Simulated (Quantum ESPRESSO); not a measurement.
Refining one setting for In₃Sb (Pm-3m, 4 atoms in the cell)

```yaml
crystal:
  lattice:
    - [4.83696, 0.00000, 0.00000]
    - [0.00000, 4.83696, 0.00000]
    - [0.00000, 0.00000, 4.83696]
  atoms:
    - { symbol: In, position: [0.50000, 0.50000, 0.00000] }
    - { symbol: In, position: [0.00000, 0.50000, 0.50000] }
    - { symbol: In, position: [0.50000, 0.00000, 0.50000] }
    - { symbol: Sb, position: [0.00000, 0.00000, 0.00000] }
```

Computed with PBEsol, GBRV 1.5 ultrasoft (PBESOL) pseudopotentials (plane waves; Quantum ESPRESSO).

The starting cell comes from a database of computed structures (which also holds hypothetical and non-ambient phases and stackings), without a prior relaxation at this level. In the base run, with a pressure of about -3 GPa the cell is away from its equilibrium volume at this level. The run gives no clean gap (levels at the Fermi energy touch, overlap or are partly filled at this smearing), which alone does not show that the compound is a metal.

Held fixed: occupations = smearing; smearing = cold; degauss = 0.0073499 Ry; potentials = {In: in_pbesol_v1.4.uspp.F.UPF, Sb: sb_pbesol_v1.4.uspp.F.UPF}; K_POINTS = automatic 6 6 6 0 0 0; conv_thr = 1e-09 Ry; mixing_beta = 0.5. Moved along with it: ecutrho, always 5 times ecutwfc (80 Ry in the first row, 400 Ry in the last), so the rows do not separate the effect of the wavefunction cutoff from that of the density cutoff.

ΔF is the free energy per atom less that of the last row (80 Ry).

```tsv
ecutwfc	ΔF (meV/atom)	pressure (GPa)	plane waves
16 Ry	50031.8	-981.16	844
20 Ry	13523.0	-350.57	1189
24 Ry	3212.4	-113.07	1568
28 Ry	651.9	-30.57	1936
32 Ry	173.1	-6.77	2360
36 Ry	126.2	-2.88	2803
40 Ry	112.6	-3.36	3292
46 Ry	80.7	-3.21	4068
52 Ry	71.7	-2.60	4945
60 Ry	64.3	-3.16	6031
70 Ry	25.5	-3.64	7583
80 Ry	0.00	-2.89	9328
```

Pressure within 1 GPa of the last row: from ecutwfc = 36 Ry on; the one before it is off by 3.9 GPa. From 36 Ry on it still scatters between -2.60 and -3.64 GPa without settling on one value, so the last row's pressure is no converged limit.

Energy within 0.5 meV/atom of the last row: only the last setting itself: the one before it still differs by 26 meV/atom, so the series does not show convergence to this tolerance.
